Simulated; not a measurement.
GaN (P6_3mc), the program with r2SCAN with spin-orbit coupling, rigid bands: Condition of this run: uniaxial stress along c of -8 GPa (compression positive) (the target of the relaxation). band gap 2.13 eV, N_c = 1.96e18 cm⁻³ and N_v = 7.29e19 cm⁻³ at 300 K, conductivity masses along z (a = (3.17, 0.00, 0.00) Å; b = (-1.58, 2.74, 0.00) Å; c = (0.00, 0.00, 5.31) Å) of 0.163 mₑ (electrons) and 2.11 mₑ (holes). Take k_BT = 0.02585 eV.

### Question
What thermal injection velocity √(2k_BT/πm) limits a ballistic channel along the direction named?

### Answer
1.33e7 cm/s for electrons and 3.70e6 cm/s for holes, a ratio of √(m_h/m_e) = 3.60, for dilute carriers.

### Question
A film of it is 8 nm thick, with its normal along the direction named. Estimate the confinement energies in an infinite well.

### Answer
ħ²π²/(2m t²) = 0.376 eV·nm²/(m/mₑ × t²) gives 36.0 meV for electrons and 2.78 meV for holes, so the gap would widen to about 2.17 eV. Finite barriers and nonparabolic bands lower this, and with several valleys or bands the heaviest mass along the normal sets the lowest level, not this average.

### Question
Find the intrinsic carrier density and the intrinsic Fermi level.

### Answer
n_i = √(N_c N_v) exp(−E_g/2k_BT) = 1.20e19 × exp(−41.20) = 1.5e1 cm⁻³. The level lies (k_BT/2) ln(N_v/N_c) = 47 meV from mid-gap (positive towards the conduction band). Each 0.1 eV added to the gap lowers n_i by a factor of 6.9.

Rigid, parabolic bands with the computed gap; masses take one relaxation time for all states. Geometry: cell and atoms relaxed with PBEsol.
